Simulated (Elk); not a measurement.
Short convergence ladders for Ru (P-3m1, 2 atoms in the cell)

```
CELL_PARAMETERS angstrom
      1.35093    -2.33989     0.00000
      1.35093     2.33989     0.00000
      0.00000     0.00000     4.26716
ATOMIC_POSITIONS crystal
  Ru 0.33333 0.66667 0.26172
  Ru 0.66667 0.33333 0.75000
```

Base method: PBE, all-electron FP-LAPW, Elk's shipped species files, LAPW+lo basis (Elk).

Base settings: xctype = 20; rgkmax = 8; swidth = 0.00367493 Ha; ngridk = 8 8 5; gmaxvr = 14 1/bohr; nxoapwlo = 1; maxscl = 100.

**The width of Fermi-Dirac smearing**

In this ladder: ngridk = 13 13 8.

Narrow widths need finer meshes than wide ones, so the last steps can hold mesh noise.

Only quantities that move along the ladder and can be compared are tabulated; pressure and forces are left out, as mesh noise rules them at narrow widths.

| swidth | free energy less the last step's (meV/atom) | energy extrapolated to zero width less the last step's (meV/atom) |
|---|---|---|
| 0.0367493 Ha | -1672.44 | 3.66 |
| 0.0183747 Ha | -386.51 | 32.74 |
| 0.0110248 Ha | -125.96 | 8.79 |
| 0.00734986 Ha | -51.74 | 2.27 |
| 0.00367493 Ha | -9.93 | 0.42 |
| 0.00183747 Ha | 0.00 | 0.00 |

Widest swidth that holds the energy extrapolated to zero width within 1 meV/atom of the last step, with all finer ones: 0.00367493 Ha; the step before is off by 2.3 meV/atom.

Widest swidth that holds the free energy within 5 meV/atom: not settled: the last two steps still differ by 9.9 meV/atom, over half the tolerance, so the ladder does not show it.

The extrapolation to zero width removes most of the smearing's effect on the energy.

**The width of Methfessel-Paxton smearing**

In this ladder: ngridk = 13 13 8; stype = 1.

Narrow widths need finer meshes than wide ones, so the last steps can hold mesh noise.

Only quantities that move along the ladder and can be compared are tabulated; pressure and forces are left out, as mesh noise rules them at narrow widths.

```tsv
swidth	total energy (no entropy term) less the last step's (meV/atom)
0.0367493 Ha	-45.62
0.0183747 Ha	-2.91
0.0110248 Ha	0.04
0.00734986 Ha	-0.13
0.00367493 Ha	-0.25
0.00183747 Ha	0.00
```

Widest swidth that holds the total energy (no entropy term) within 2 meV/atom of the last step, with all finer ones: 0.0110248 Ha; the step before is off by 2.9 meV/atom.

On the base run: the starting cell has typed, rounded lattice constants, without a prior relaxation at this level. Its lattice was rescaled by up to half a per cent. One atom was moved a little off its site on purpose. Spin polarisation is off. Values depend on the basis (sphere radii, cutoffs, local orbitals), which need not be converged.

Left out of this page: 4 runs of the series outside the window shown, repeating another row's setting, or not comparable.
